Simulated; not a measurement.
**A computed series for Lu: response to strain**

Consider Lu in the hcp (Mg type) structure (space group P6_3/mmc, No. 194; a = 3.506 Å, c = 5.482 Å; relaxed with 0.1 eV smearing). Axes: x lies along a and z along c of the hexagonal cell.

Strains are applied to the cell and any free atomic positions relax.

Computed with Kohn–Sham DFT with the PBE functional, run with PAW and 420 eV plane waves, no spin-orbit coupling.

Candidates:
(a) uniaxial strain ε_xx = +1.50 %
(b) uniaxial strain ε_xx = −2.00 %
(c) uniaxial strain ε_xx = +0.50 %
(d) uniaxial strain ε_xx = +3.00 %
(e) uniaxial strain ε_xx = +2.50 %

Notes on the quantities. energy relative to the base: free energy F.

Order them by energy relative to the base, highest first.

(d) uniaxial strain ε_xx = +3.00 % (+6.9 meV/atom), (e) uniaxial strain ε_xx = +2.50 % (+4.8 meV/atom), (b) uniaxial strain ε_xx = −2.00 % (+3.4 meV/atom), (a) uniaxial strain ε_xx = +1.50 % (+1.8 meV/atom), (c) uniaxial strain ε_xx = +0.50 % (+0.2 meV/atom)

No phonon test of stability was made.
